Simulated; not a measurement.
Consider the following.

```
BeTe
1.0
    0.00000     2.82840     2.82840
    2.82840     0.00000     2.82840
    2.82840     2.82840     0.00000
Te Be
1 1
Direct
  0.75000   0.75000   0.75000
  0.00000   0.00000   0.00000
```

No spin polarisation.

Computed with DFT with r2SCAN, PAW potentials and a 500 eV plane-wave cutoff, no spin-orbit coupling. k-mesh 10×10×10 (Γ-centred); smearing 0.05 eV (Fermi–Dirac).

Task: What is the computed band gap?

Result: 2.37 eV.

Task: Predict the gap character.

Result: Indirect, Γ → X.

Task: Predict the electron mass.

Result: 2.1 mₑ along k, 0.25 mₑ across (at X).

Task: What smallest direct gap does the calculation give?

Result: 4.04 eV.

With Te present, leaving out spin-orbit coupling can change the band edges. Effective masses come from finite differences of ±0.01 Å⁻¹. Along k means along the line from Γ to the band edge. Stability against distortions was not tested. The cell was made from BeSe by this change: Se → Te.
